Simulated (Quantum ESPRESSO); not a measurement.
## A short convergence ladder for Te (C2, 3 atoms in the cell)

```
Te
1.0
    2.21885    -3.84316     0.00000
    2.21885     3.84316     0.00000
    0.00000     0.00000     5.90035
Te
3
Direct
  0.00000   0.26300   0.66667
  0.74827   0.74827   0.00000
  0.26300   0.00000   0.33333
```

Base method: LDA (PZ), GBRV 1.5 ultrasoft (LDA) pseudopotentials (plane waves; Quantum ESPRESSO).

Base settings: ecutwfc = 40 Ry; ecutrho = 200 Ry; occupations = smearing; smearing = fd; degauss = 0.00147 Ry; potentials = {Te: te_lda_v1.uspp.F.UPF}; K_POINTS = automatic 3 3 2 0 0 0; conv_thr = 1e-08 Ry; mixing_beta = 0.7.

**The width of Fermi-Dirac smearing**

The mesh stays at the base's, so the ladder's end is converged at best in this setting alone.

Narrow widths need finer meshes than wide ones, so the last steps can hold mesh noise.

Only energies are tabulated.

| degauss | free energy less the last step's (meV/atom) | energy extrapolated to zero width less the last step's (meV/atom) |
|---|---|---|
| 0.073499 Ry | -917.47 | 67.47 |
| 0.036749 Ry | -184.53 | 34.91 |
| 0.0147 Ry | -18.16 | -1.08 |
| 0.0073499 Ry | 0.00 | 0.00 |

Widest degauss that holds the free energy within 5 meV/atom: not settled: the last two steps still differ by 18 meV/atom, over half the tolerance, so the ladder does not show it.

Widest degauss that holds the energy extrapolated to zero width within 2 meV/atom: not settled: the last two steps still differ by 1.1 meV/atom, over half the tolerance, so the ladder does not show it.

The extrapolation to zero width removes most of the smearing's effect on the energy.

On the base run: the starting cell has typed, rounded lattice constants, without a prior relaxation at this level. Its lattice was rescaled by up to half a per cent. One atom was moved a little off its site on purpose.
